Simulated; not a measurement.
We consider antifluorite Li2Se, described by PBEsol (PAW).

Numerical settings: plane-wave cutoff 500 eV, 10×10×10 k mesh, gaussian smearing 0.02 eV, scalar-relativistic PAW data made under PBE.

Cell (relaxed at this level):

```cif
data_Li2Se
_chemical_formula_sum 'Li2 Se1'
_space_group_name_H-M_alt 'P 1'
_space_group_IT_number 1
_cell_length_a 4.20362
_cell_length_b 4.20362
_cell_length_c 4.20362
_cell_angle_alpha 60.000
_cell_angle_beta 60.000
_cell_angle_gamma 60.000
loop_
_space_group_symop_operation_xyz
  'x, y, z'
loop_
_atom_site_label
_atom_site_type_symbol
_atom_site_fract_x
_atom_site_fract_y
_atom_site_fract_z
_atom_site_occupancy
Li1 Li 0.25000 0.25000 0.25000 1
Li2 Li 0.75000 0.75000 0.75000 1
Se1 Se 0.00000 0.00000 0.00000 1
```

**Question.** What does this level give for the band gap?

**Answer.** 
- band gap: 2.82 eV (on the SCF k mesh)

Spin–orbit coupling is not included.

The computed numbers hold no vibrational or temperature effects.

It cost around 11 core-seconds (rough) of CPU time.
